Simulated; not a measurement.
**MoTe2 (1×1) on HfS2 (1×1), started at parallel, no shift (HfS2 octahedral (1T); MoTe2 trigonal-prismatic (1H); facing atoms over hollows or bridges; layers strained to one cell)**

Methods: PBE+D3(BJ) (plane waves to 420 eV, PAW); PBE (plane waves to 420 eV, PAW); r2SCAN (plane waves to 500 eV, PAW); PBE+D3(BJ) with spin-orbit coupling (plane waves to 420 eV, PAW); HSE06 (plane waves to 420 eV, PAW). Geometries and values that name no level are of the first. Values not marked SOC have no spin–orbit coupling; the runs are not spin-polarised. Its k-point mesh 9×9×1, Fermi–Dirac width 0.01 eV. HSE06 ran on meshes of its own (9×9×1); its edges and gaps are taken over the mesh and over extra points off it, mostly where PBE has its edges. A dipole correction is on.

- gap between facing atomic planes = 3.06 Å
- step of the vacuum level across the stack (top less bottom) = -0.20 eV
- in-plane strain of MoTe2 against the same sheet relaxed alone = +3.3 %
- interaction energy of the frozen layers = -28.0 meV/Å²
- interaction energy without the D3 term at this geometry = +3.8 meV/Å²
- interaction energy at r2SCAN, without a dispersion term, at this geometry = -1.8 meV/Å²
- r2SCAN gap over the mesh and listed points off it = 0.07 eV
- spacing and interaction energy when relaxed at plain PBE (a flat surface, so the spacing is loose) = 4.0 Å and -0.9 meV/Å²
- PBE gap over the mesh and listed points off it = 0.03 eV, indirect (lowest direct gap 0.49 eV)
- valence and conduction edges under the vacuum level of the lower face = 5.19 and 5.16 eV
- HSE06 gap at the same geometry = 0.35 eV
- PBE+SOC gap at the same geometry = closed or nearly so
- valence and conduction offsets, upper less lower, from the shift of the potential inside the sheets = +1.15 and +0.88 eV
- pair of offsets from the separate layers' vacuum levels = +1.37 and +1.09 eV
- alignment = type II (staggered)

```
CELL_PARAMETERS angstrom
      3.61773     0.00000     0.00000
     -1.80887     3.13305     0.00000
      0.00000     0.00000    27.62000
ATOMIC_POSITIONS crystal
  S  0.66667 0.33333 0.32690
  Hf 0.00000 0.00000 0.37950
  S  0.33333 0.66667 0.43234
  Te 0.66667 0.33333 0.54317
  Mo 0.33333 0.66667 0.60738
  Te 0.66667 0.33333 0.67162
```
